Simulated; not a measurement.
Start from Mg2Si (space group Fm-3m, No. 225; a = 6.364 Å).

(Cell as relaxed with PBE.)

Levels (PAW, earlier PAW set): PBE (420 eV, no SOC); r2SCAN (500 eV, no SOC).

Each level relaxes its own structure.

```csv
base,PBE,r2SCAN
volume per atom,21.48 Å³,21.23 Å³
lattice parameter a,6.364 Å,6.340 Å
band gap,0.22 eV,0.45 eV
```

Modification: electrons 2.0×10^21 cm⁻³, on a uniform background at fixed cell.

| quantity | PBE | r2SCAN |
|---|---|---|
| gap between the host's bands | 0.19 eV | [?] |
| Fermi level relative to the doped band's edge (positive inside the band; to 0.05 eV) | +0.50 eV | [?] |

Given the PBE results, estimate those of r2SCAN.


- gap between the host's bands, r2SCAN: 0.43 eV
- Fermi level relative to the doped band's edge (positive inside the band; to 0.05 eV), r2SCAN: +0.55 eV

PBE's gap between the host's bands lies 0.235 eV below r2SCAN's; PBE's Fermi level from band edge lies 0.05 eV below r2SCAN's. Neither level is exact; r2SCAN is the comparison here, not a measurement.

Carriers are added with a uniform compensating background; total energy and stress of such cells depend on the potential's zero and are not compared; many-body gap narrowing is missing at this level. Stability against distortions was not tested. A zero or small gap of Mg2Si can be the functional's error rather than a property of the material.
